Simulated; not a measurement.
Hf3N4 (I-43d, No. 220): smallest direct gap on the k points sampled by level of theory

No measured value is used here.

```
level (code)        value (eV)
------------------  ----------
LDA              0.89
PBE              1.01
r²SCAN           1.35
HSE06+SOC        1.84
PBE0             2.64
```

Computed values are for a static lattice. Spin–orbit coupling is included only where a level's name says +SOC; with heavier elements it mostly lowers gaps and can invert bands.  Values are at a fixed cell, not relaxed at this level and not confirmed as the measured one. Cutoffs and k meshes differ between the levels. The program's density-functional and Hartree–Fock values are scalar-relativistic unless marked +SOC, with PAW data made under PBE.

The program is a quantum-chemistry and plane-wave code.
